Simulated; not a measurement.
Start of a relaxation of MoSe2 (1H monolayer start, 48-atom cell) (held in this type by symmetry, stable or not):

```xyz
48
Lattice="13.2800 0.0000 0.0000 -6.6400 11.5008 0.0000 0.0000 0.0000 20.0000" Properties=species:S:1:pos:R:3 pbc="T T T"
Mo     0.0000     1.9168    10.0000
Mo    -1.6600     4.7920    10.0000
Mo    -3.3200     7.6672    10.0000
Mo    -4.9800    10.5424    10.0000
Mo     3.3200     1.9168    10.0000
Mo     1.6600     4.7920    10.0000
Mo     0.0000     7.6672    10.0000
Mo    -1.6600    10.5424    10.0000
Mo     6.6400     1.9168    10.0000
Mo     4.9800     4.7920    10.0000
Mo     3.3200     7.6672    10.0000
Mo     1.6600    10.5424    10.0000
Mo     9.9600     1.9168    10.0000
Mo     8.3000     4.7920    10.0000
Mo     6.6400     7.6672    10.0000
Mo     4.9800    10.5424    10.0000
Se     1.6600     0.9584    11.5600
Se     0.0000     3.8336    11.5600
Se    -1.6600     6.7088    11.5600
Se    -3.3200     9.5840    11.5600
Se     4.9800     0.9584    11.5600
Se     3.3200     3.8336    11.5600
Se     1.6600     6.7088    11.5600
Se     0.0000     9.5840    11.5600
Se     8.3000     0.9584    11.5600
Se     6.6400     3.8336    11.5600
Se     4.9800     6.7088    11.5600
Se     3.3200     9.5840    11.5600
Se    11.6200     0.9584    11.5600
Se     9.9600     3.8336    11.5600
Se     8.3000     6.7088    11.5600
Se     6.6400     9.5840    11.5600
Se     1.6600     0.9584     8.4400
Se     0.0000     3.8336     8.4400
Se    -1.6600     6.7088     8.4400
Se    -3.3200     9.5840     8.4400
Se     4.9800     0.9584     8.4400
Se     3.3200     3.8336     8.4400
Se     1.6600     6.7088     8.4400
Se     0.0000     9.5840     8.4400
Se     8.3000     0.9584     8.4400
Se     6.6400     3.8336     8.4400
Se     4.9800     6.7088     8.4400
Se     3.3200     9.5840     8.4400
Se    11.6200     0.9584     8.4400
Se     9.9600     3.8336     8.4400
Se     8.3000     6.7088     8.4400
Se     6.6400     9.5840     8.4400
```

Computed with PBE (plane waves to 420 eV, PAW). Spin–orbit coupling is left out; the runs are not spin-polarised. Its k-point mesh 2×2×1, Fermi–Dirac width 0.01 eV.

Held fixed: cell quantities c, alpha, beta; free forces relaxed under 0.03 eV/Å.

**Question.** What does it relax into, and how much energy is released?

**Answer.** The energy falls by 3.355 eV, and the end has space group P-6m2, which the start had and the run cannot lower.

```xyz
48
Lattice="13.2797 0.0000 0.0000 -6.6399 11.5006 0.0000 0.0000 0.0000 20.0000" Properties=species:S:1:pos:R:3 pbc="T T T"
Mo     0.0000     1.9168    10.0000
Mo    -1.6600     4.7919    10.0000
Mo    -3.3199     7.6670    10.0000
Mo    -4.9799    10.5422    10.0000
Mo     3.3199     1.9168    10.0000
Mo     1.6600     4.7919    10.0000
Mo     0.0000     7.6670    10.0000
Mo    -1.6600    10.5422    10.0000
Mo     6.6399     1.9168    10.0000
Mo     4.9799     4.7919    10.0000
Mo     3.3199     7.6670    10.0000
Mo     1.6600    10.5422    10.0000
Mo     9.9598     1.9168    10.0000
Mo     8.2998     4.7919    10.0000
Mo     6.6399     7.6670    10.0000
Mo     4.9799    10.5422    10.0000
Se     1.6600     0.9584    11.6689
Se     0.0000     3.8335    11.6689
Se    -1.6600     6.7087    11.6689
Se    -3.3199     9.5838    11.6689
Se     4.9799     0.9584    11.6689
Se     3.3199     3.8335    11.6689
Se     1.6600     6.7087    11.6689
Se     0.0000     9.5838    11.6689
Se     8.2998     0.9584    11.6689
Se     6.6399     3.8335    11.6689
Se     4.9799     6.7087    11.6689
Se     3.3199     9.5838    11.6689
Se    11.6197     0.9584    11.6689
Se     9.9598     3.8335    11.6689
Se     8.2998     6.7087    11.6689
Se     6.6399     9.5838    11.6689
Se     1.6600     0.9584     8.3311
Se     0.0000     3.8335     8.3311
Se    -1.6600     6.7087     8.3311
Se    -3.3199     9.5838     8.3311
Se     4.9799     0.9584     8.3311
Se     3.3199     3.8335     8.3311
Se     1.6600     6.7087     8.3311
Se     0.0000     9.5838     8.3311
Se     8.2998     0.9584     8.3311
Se     6.6399     3.8335     8.3311
Se     4.9799     6.7087     8.3311
Se     3.3199     9.5838     8.3311
Se    11.6197     0.9584     8.3311
Se     9.9598     3.8335     8.3311
Se     8.2998     6.7087     8.3311
Se     6.6399     9.5838     8.3311
```
